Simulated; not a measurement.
Consider PbTe in the rock salt structure (space group Fm-3m, No. 225; a = 6.569 Å). Axes: x, y, z lie along the cube axes.

Calculations: PBE, no spin-orbit coupling, earlier PAW set.

Base values:

| Quantity | Result |
|---|---|
| Band gap | 0.83 eV |

The change: tensor shear ε_yz = −1.85 % (engineering shear γ = -0.0370); the atoms relax in the strained cell.

### Question
What does the calculation give for the band gap after the change?

### Answer
The band gap falls by 0.177 eV (0.83 eV → 0.66 eV).

### Question
What happens to the stress?

### Answer
The stress (xx, yy, zz, yz, xz, xy; compression positive) comes out as (-0.01, 0.01, 0.01, 0.52, 0.00, 0.00) GPa.

Spin-orbit coupling, missing from the scalar runs, can matter with Pb and Te. Gaps are read on the SCF mesh and a high-symmetry path. No phonon test of stability was made.
